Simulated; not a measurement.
Structures of equal composition on the (0001) surface of wurtzite GaN (Ga plane on top): 2x2 In adatom at H3; 2x2 In adatom at T4. The slabs share one bottom face, and each structure is named by its start. These are constructed structures in small cells; real faces may alloy, dewet or reconstruct in larger ones, and not all known structures of the face are among them. Slabs of about 14 Å with all that they carry, Fermi-Dirac smearing of 0.025 eV. Bottom of the slabs: H on 3 of the 4 sites per 2x2 cell, one left bare. Gaps given with the structures are those of the whole slab on its k-mesh, with states of both faces, and not of the top face alone. Relaxed from the named starts with such symmetry as they have, on meshes of like density; energies extrapolated to zero smearing; no spin-orbit coupling, no U. Spin-polarised runs, if any, are marked in brackets, and their order is one that fits the cell; the others ran without spin. Where a second, spin-polarised start was run, the lower counts.

Host crystal: wurtzite GaN, with a band gap (PBE, scalar-relativistic without spin-orbit coupling).

Level of theory: PBE (plane waves to 420 eV, PAW).

### Question
Rank these by energy per 1x1 cell (lowest first), as PBE gives it.

### Answer
2x2 In adatom at T4 (0.000 eV, a narrow gap of 0.08 eV by band count), 2x2 In adatom at H3 (0.033 eV, a narrow gap of 0.04 eV by band count)
